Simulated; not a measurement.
AlSb (zinc blende), cut as (110) film, 2 layers, bare; geometry relaxed with PBE. The relaxation kept the symmetry of its start, so a lower minimum of less symmetry isn't excluded. The in-plane lattice is held at the bulk value. The smallest surface cell admits no reconstruction. With PBE the gap on the k-mesh of the run is 1.49 eV. k-points: Γ-centred 4×6×1 mesh; occupations: Fermi-Dirac, 0.020 eV; spin polarisation not allowed. No spin-orbit coupling.

What gap does the program with HSE06 give on the same geometry and mesh?

2.07 eV, wider by 0.58 eV.
